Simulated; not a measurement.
Take InAs in the zinc blende structure (space group F-43m, No. 216; a = 6.186 Å) as the base. Axes: x, y, z lie along the cube axes.

The values are results of PBE (PAW, no spin-orbit coupling), not measurements.

Before the change:

* **Pressure**: 0.0 GPa
* **Shortest interatomic distance**: 2.679 Å

Perturbation: uniaxial strain ε_zz = +1.50 %, all other strain components held at zero; the atoms relax in the strained cell.

Problem. Estimate the effect on the pressure.

Solution. The pressure (mean of the normal stresses, compression positive) goes from zero to -0.7 GPa.

Problem. How does this affect the shortest interatomic distance?

Solution. The shortest interatomic distance increases by 0.013 Å to 2.692 Å.

A case with no gap was solved on a k-mesh chosen for an insulator, which is coarse for it. Whether these cells are dynamically stable was not tested. The final runs are not spin-polarised.
